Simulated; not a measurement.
Results of r²SCAN (PAW) for antifluorite K2Te.

Settings: plane-wave cutoff 500 eV, 8×8×8 k mesh, Fermi–Dirac smearing 0.05 eV, scalar-relativistic PAW data made under PBE.

Cell (relaxed at this level):

```xyz
3
Lattice="0.0000 4.0912 4.0912 4.0912 0.0000 4.0912 4.0912 4.0912 0.0000" Properties=species:S:1:pos:R:3 pbc="T T T"
K      2.0456     2.0456     2.0456
K      6.1367     6.1367     6.1367
Te     0.0000     0.0000     0.0000
```

Task: Give the computed band gap.

Result: 
* **band gap**: 2.59 eV (on the SCF k mesh)

Note: the relaxation could not lower the start's symmetry, so the cell can be a saddle point above a distorted one.

Spin–orbit coupling is not included; with these elements it can move the gap by several tenths of an eV or more.

The result took roughly 60 core-seconds.

The program is an electronic-structure code.
